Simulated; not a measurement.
Here is the system:

End structure of NH3 on the 1x1 (111) surface of fcc Ir, one in a 2x2 cell, started at the site 'bridge Ir-Ir (span 2.7 Å)':

```xyz
20
Lattice="5.4744 0.0000 0.0000 -2.7372 4.7410 0.0000 0.0000 0.0000 26.0000" Properties=species:S:1:pos:R:3 pbc="T T T"
Ir     0.0000     1.5803     9.7031
Ir    -1.3686     3.9508     9.7031
Ir     2.7372     1.5803     9.7031
Ir     1.3686     3.9508     9.7031
Ir     1.3686     0.7902    11.8962
Ir     0.0000     3.1606    11.8962
Ir     4.1058     0.7902    11.8962
Ir     2.7372     3.1606    11.8962
Ir     0.0050    -0.0018    14.1136
Ir    -1.3695     2.3769    14.1136
Ir     2.7322    -0.0030    14.1136
Ir     1.3684     2.3708    14.1055
Ir     0.0047     1.5847    16.2916
Ir    -1.3689     3.9513    16.3606
Ir     2.7312     1.5827    16.2916
Ir     1.3695     3.9447    16.2914
N      1.3700    -0.7930    18.5279
H      2.3416    -0.7779    18.8482
H      0.8709     0.0392    18.8521
H      0.8988    -1.6429    18.8478
```

Slab: 20 atoms, 6.6 Å thick at the start under the adsorbate (thin: gaps and levels are the slab's own); k 6x6x1, smearing 0.1 eV, dipole-corrected; 8 atoms held, the rest relaxed; no symmetry held; no spin, no spin-orbit, no U, no dispersion correction. At the end it is bonded to Ir. In PBE it is, or lies within 0.03 eV of, the lowest of the starts that converged.

A negative adsorption energy means that the adsorbate is more stable on the surface than in its reference.

Problem. Predict the work function of the top face from the program with PBE.

Solution. 2.59 eV

Problem. What is the computed adsorption energy against NH3(g) (PBE)?

Solution. -0.73 eV

Problem. Predict the change of the work function from PBE.

Solution. -2.90 eV

Problem. What change of the step from the bottom to the top vacuum level, against the clean slab does PBE give?

Solution. -2.92 eV
